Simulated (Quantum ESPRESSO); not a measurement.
# How far to go with the plane-wave cutoff: TiB2 (P6mm, 3 atoms in the cell)

```
CELL_PARAMETERS angstrom
      1.50743    -2.61094     0.00000
      1.50743     2.61094     0.00000
      0.00000     0.00000     3.21385
ATOMIC_POSITIONS crystal
  Ti 0.00000 0.00000 0.01556
  B  0.33333 0.66667 0.50000
  B  0.66667 0.33333 0.50000
```

Method: PBE, PSlibrary ultrasoft (PBE) pseudopotentials (plane waves; Quantum ESPRESSO).

Base settings: ecutwfc = 60 Ry; ecutrho = 660 Ry; occupations = smearing; smearing = fermi-dirac; degauss = 0.0073499 Ry; potentials = {Ti: Ti.pbe-spn-rrkjus_psl.1.0.0.UPF, B: B.pbe-n-rrkjus_psl.1.0.0.UPF}; K_POINTS = automatic 5 5 4 0 0 0; conv_thr = 1e-10 Ry; mixing_beta = 0.7.

Moved along: ecutrho.

The second cell is the first with its lattice scaled by 0.98.

The mesh stays at the base's, so the ladder's end is converged at best in this setting alone.

Only quantities that move along the ladder and can be compared are tabulated.

The count of work is k-points × plane waves × bands × iterations; it is no time. Core times come from one kind of shared machine, to one figure; runs under 30 s give none.

The starting cell has typed, rounded lattice constants, without a prior relaxation at this level. Its lattice was rescaled by up to half a per cent. One atom was moved a little off its site on purpose. Spin polarisation is off. In the base run, with a pressure of about 5 GPa the cell is away from its equilibrium volume at this level. Without a gap this mesh is coarse (it stands for a supercell whose shortest vector is 13 Å).

| ecutwfc | free energy less the last step's (meV/atom) | energy of the compressed cell less the first (meV/atom) | pressure (GPa) | largest difference of a force vector from the last step's (eV/Å) | count of work / last | core time / last (rough) |
|---|---|---|---|---|---|---|
| 21 Ry | 3203.55 | 74.09 | -204.16 | 0.480 | 0.054 | – |
| 24 Ry | 1552.09 | -5.85 | -110.67 | 0.137 | 0.059 | – |
| 27 Ry | 756.96 | 33.49 | -57.48 | 0.118 | 0.077 | – |
| 30 Ry | 396.63 | 33.19 | -29.74 | 0.067 | 0.096 | – |
| 33 Ry | 187.30 | 49.33 | -11.90 | 0.030 | 0.10 | – |
| 36 Ry | 91.16 | 48.61 | -2.67 | 0.030 | 0.12 | – |
| 42 Ry | 35.50 | 44.80 | 3.06 | 0.003 | 0.15 | – |
| 48 Ry | 18.50 | 45.36 | 4.80 | 0.003 | 0.18 | – |
| 54 Ry | 12.04 | 45.35 | 5.17 | 0.002 | 0.22 | – |
| 60 Ry | 8.32 | 45.18 | 5.31 | 0.001 | 0.27 | – |
| 66 Ry | 5.62 | 45.30 | 5.39 | 0.002 | 0.29 | – |
| 72 Ry | 3.71 | 45.27 | 5.48 | 0.000 | 0.36 | – |
| 81 Ry | 2.16 | 45.31 | 5.59 | 0.000 | 0.42 | 0.4 |
| 90 Ry | 1.48 | 45.31 | 5.65 | 0.000 | 0.50 | – |
| 105 Ry | 0.85 | 45.27 | 5.64 | 0.000 | 0.62 | 0.6 |
| 120 Ry | 0.31 | 45.25 | 5.65 | 0.000 | 0.77 | 0.8 |
| 144 Ry | 0.00 | 45.24 | 5.68 | 0.000 | 1.0 | 1 |

Coarsest ecutwfc that holds the pressure within 1 GPa of the last step, with all finer ones: 48 Ry, at 0.18 of the last step's count of work; the step before is off by 2.6 GPa.

Coarsest ecutwfc that holds the free energy within 2 meV/atom of the last step, with all finer ones: 90 Ry; the step before is off by 2.2 meV/atom.

Coarsest ecutwfc that holds the forces within 0.01 eV/Å of the last step, with all finer ones: 42 Ry, at 0.15 of the last step's count of work; the step before is off by 0.030 eV/Å.

The energy difference between the two cells stays within 1 meV/atom of the last step's from 42 Ry on, the total only from 105 Ry on: much of the error is common to both cells and cancels.

Two neighbours can agree and both be off: 27 Ry and 30 Ry differ by 0.30 meV/atom in the energy of the compressed cell less the first, yet lie about 12 meV/atom from the last step.

At the lowest cutoff the pressure lies 210 GPa under the last step's, the usual sign of Pulay stress in an incomplete plane-wave basis.
